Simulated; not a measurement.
## Effective masses and thermopower of BP under load (space group Imm2)

Here is the system:

```xyz
2
Lattice="-0.0056 2.2626 2.2704 2.2626 -0.0056 2.2704 2.2570 2.2570 0.0000" Properties=species:S:1:pos:R:3 pbc="T T T"
B      0.0000     0.0000    -0.0009
P      1.1285     1.1285     1.1361
```

The numbers are results of r2SCAN with spin-orbit coupling, rigid bands (plane waves, PAW), not measurements. Condition of this run: uniaxial stress along [110] of 2 GPa (compression positive) (the target of the relaxation). Geometry: cell and atoms relaxed with r2SCAN, then loaded as said.

The band gap is 1.35 eV and the electron conductivity mass (300 K, dilute) is 0.38 (x), 0.38 (y), 0.25 (z) mₑ. The hole conductivity mass (300 K, dilute) comes out as 0.39 (x), 0.39 (y), 0.37 (z) mₑ and the effective density of states N_c (300 K) is 2.9e19 cm⁻³. The effective density of states N_v (300 K) comes out as 1.2e19 cm⁻³. The density-of-states mass, electrons is 1.11 mₑ. The density-of-states mass, holes comes out as 0.60 mₑ, the Seebeck coefficient, n-type 1e19 cm⁻³, 300 K is -324 μV/K and the best n-type power factor at 300 K for τ = 10 fs (best of x, y and z; densities from 1e16 to 1e21 cm⁻³ tried, whether or not they can be reached) is 20 μW/(cm·K²) at 1e20 cm⁻³. The Seebeck coefficient, p-type 1e19 cm⁻³, 300 K is 300 μV/K and the best p-type power factor at 300 K for τ = 10 fs (best of x, y and z; densities from 1e16 to 1e21 cm⁻³ tried, whether or not they can be reached) is 14.2 μW/(cm·K²) at 1e20 cm⁻³.

The masses along x, y and z come from the diagonal of the conductivity tensor. For holes, this hides most of the anisotropy: the tensor also has a large positive xy term, so holes are much lighter along the stress axis [110] than along [1-10].

Rigid bands; masses and Seebeck coefficients take one relaxation time τ for all states and one kind of carrier; polarons and phonon drag are left out.
